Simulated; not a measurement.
Results of dielectric-dependent PBEsol hybrid (plane waves, PAW) for TiO2 (C2/m, No. 12, 12 atoms in the cell; start mp-554278; a measured phase of this formula has another space group).

Numerical settings: plane-wave cutoff 460 eV, 6×6×4 k mesh (along the axes of the cell as run), Fermi–Dirac smearing 0.01 eV, no spin polarisation, scalar-relativistic PAW data made under PBE.

Cell (relaxed with PBEsol):

Space group C2/m (No. 12); a = 12.161 Å, b = 3.730 Å, c = 6.533 Å, α = 90.00°, β = 106.95°, γ = 90.00°

| atom | site | symmetry | x | y | z |
|---|---|---|---|---|---|
| Ti | 4i | m | 0.1951 | 0.0000 | 0.2836 |
| Ti | 4i | m | 0.1009 | 0.0000 | 0.7085 |
| O | 4i | m | 0.0583 | 0.0000 | 0.3700 |
| O | 4i | m | 0.3617 | 0.0000 | 0.2949 |
| O | 4i | m | 0.1337 | 0.0000 | 0.0035 |
| O | 4i | m | 0.2638 | 0.0000 | 0.6518 |
(The calculation used a cell of 12 atoms; values per cell refer to that cell.)

Problem. What does this level give for the band gap and smallest direct gap on the k points sampled?

Solution. 
- band gap: 4.30 eV (indirect)
- smallest direct gap on the k points sampled: 4.50 eV

Note: cell and atoms aren't relaxed at this level (largest force component 0.24 eV/Å, pressure -3.6 GPa).

The computed numbers hold no vibrational or temperature effects.

A start named mp-… is a Materials Project structure, which need not be a measured phase.
